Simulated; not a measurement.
```xyz
16
Lattice="4.6798 0.0000 0.0000 0.0000 4.6798 0.0000 0.0000 0.0000 26.6011" Properties=species:S:1:pos:R:3 pbc="T T T"
Cd     0.0000     0.0000     0.0000
Te     2.3399     0.0000     1.6541
Cd     2.3399     2.3399     3.3081
Te     0.0000     2.3399     4.9622
Cd     0.0000     0.0000     6.6163
Te     2.3399     0.0000     8.2704
Cd     2.3399     2.3399     9.9244
Te     0.0000     2.3399    11.5785
Hg     0.0000     0.0000    13.2496
Te     2.3399     0.0000    14.9206
Hg     2.3399     2.3399    16.5917
Te     0.0000     2.3399    18.2628
Hg     0.0000     0.0000    19.9338
Te     2.3399     0.0000    21.6049
Hg     2.3399     2.3399    23.2760
Te     0.0000     2.3399    24.9470
```

All values below come from PBE (plane waves to 420 eV, PAW). No spin–orbit coupling; with elements this heavy it can move edges by tenths of an eV. Its k-point mesh 7×7×1, Fermi–Dirac width 0.01 eV.

This cell holds two materials in layers. Name them, and give its gap.

A (001) superlattice of 4 double layers of CdTe and 4 of HgTe (both in the zinc blende type), in-plane lattice that of CdTe; the cell holds Cd4Te8Hg4.
```
Property                                                                   Result
------------------------------------------------------------------  -------------
PBE gap of the superlattice over the mesh and listed points off it  under 0.05 eV
```
